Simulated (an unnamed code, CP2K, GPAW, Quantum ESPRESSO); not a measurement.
## One structure in several programs: CuAgO2 (Pmmm, 4 atoms in the cell)

Self-consistent single point, at a second geometry (lattice scaled by 0.98). First geometry:

```yaml
crystal:
  lattice:
    - [2.83362, 0.00000, 0.00000]
    - [0.00000, 3.37435, 0.00000]
    - [0.00000, 0.00000, 5.43715]
  atoms:
    - { symbol: Cu, position: [0.50000, 0.50000, 0.50000] }
    - { symbol: Ag, position: [0.00000, 0.00000, 0.00000] }
    - { symbol: O, position: [0.00000, 0.50000, 0.27085] }
    - { symbol: O, position: [0.00000, 0.50000, 0.72915] }
```

Shared settings, as the unnamed code writes them: kpoints.mp_grid.grid = 10 9 6; scf.occupations.method = fermi_dirac; scf.occupations.width = 0.1 eV. Potentials and cutoffs stand in the table.

```tsv
code	model	ΔF from the first geometry (meV/atom)	pressure (GPa)	largest force (eV/Å)	cutoff
GPAW	PBEsol, GPAW PAW datasets PBEsol (made by gpaw-setup)	8.8	–	0.745	900 eV
Quantum ESPRESSO	PBEsol, PSlibrary PAW (PBE) pseudopotentials	2.9	4.47	0.376	55 Ry
CP2K	PBEsol, GPW, DZVP-MOLOPT-SR-GTH basis, GTH-PBE potentials (GTH_POTENTIALS)	15.7	8.14	0.575	grid 600 Ry
unnamed code	PBEsol, PAW files made with PBE	-0.5	4.14	0.371	420 eV
```

For Quantum ESPRESSO (by 0.5 GPa) the energy change implies a higher mean pressure, against the two pressures, than for the other programs: a sign of finite-basis (Pulay) stress.

A dash marks a value that a program does not give, or that is left out as unsure.

No clean gap comes from GPAW, Quantum ESPRESSO, CP2K and the unnamed code: levels at the Fermi energy touch, overlap or are partly filled at this smearing.

On the unnamed code's run: spin polarisation is off, so a magnetic state, if there is one, cannot be reached.

The spread over the programs that give each value: ΔF from the first geometry within 16.2 meV/atom; pressure within 4.00 GPa; largest force within 0.374 eV/Å.

CP2K uses small atom-centred bases, whose incompleteness enters pressures, forces and empty levels differently from a plane-wave cutoff. The unnamed code's pressure is given at a fixed set of plane waves, as the other plane-wave codes print theirs; with its correction for the finite basis it is 4.54 GPa (the shift of 0.39 GPa shows how far the cutoff is from converged). The pressure of GPAW is left out: its cutoff lies under the one at which its stress was checked. In the pressure, CP2K (by 3.83) lies more than 1 GPa from the median of the plane-wave programs. In the force vectors, GPAW (by 0.369) and CP2K (by 0.199) lie more than 0.08 eV/Å from the median of the plane-wave programs.

The starting cell comes from a database of computed structures (which also holds hypothetical and non-ambient phases and stackings), without a prior relaxation at this level. Its lattice was rescaled by a random factor within 2.5 % of one. For this run, on top of that: lattice scaled by 0.98.

Keys are those of the unnamed code.
